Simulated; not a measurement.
**PbI₂ (R-3m, No. 166, 6 atoms in the cell; start mp-569595)**

All values below come from r²SCAN+rVV10 (PAW).

Settings: plane-wave cutoff 500 eV, 10×10×10 k mesh, Fermi–Dirac smearing 0.05 eV, scalar-relativistic PAW data made under PBE.

Cell (relaxed at this level):

```cif
data_I4Pb2
_chemical_formula_sum 'Pb2 I4'
_space_group_name_H-M_alt 'P 1'
_space_group_IT_number 1
_cell_length_a 14.38891
_cell_length_b 14.38891
_cell_length_c 14.38891
_cell_angle_alpha 18.240
_cell_angle_beta 18.240
_cell_angle_gamma 18.240
loop_
_space_group_symop_operation_xyz
  'x, y, z'
loop_
_atom_site_label
_atom_site_type_symbol
_atom_site_fract_x
_atom_site_fract_y
_atom_site_fract_z
_atom_site_occupancy
Pb1 Pb 0.58316 0.58316 0.58316 1
Pb2 Pb 0.41684 0.41684 0.41684 1
I1 I 0.12782 0.12782 0.12782 1
I2 I 0.87218 0.87218 0.87218 1
I3 I 0.29411 0.29411 0.29411 1
I4 I 0.70589 0.70589 0.70589 1
```

band gap: 2.59 eV (on the SCF k mesh)

Note: the relaxation could not lower the start's symmetry, so the cell can be a saddle point above a distorted one.

Spin–orbit coupling is not included; with these elements it can move the gap by several tenths of an eV or more.

Static lattice: no zero-point or thermal effects.

It cost about 20 core-minutes (a rough figure) of CPU time.

A start named mp-… is a Materials Project structure, which need not be a measured phase.
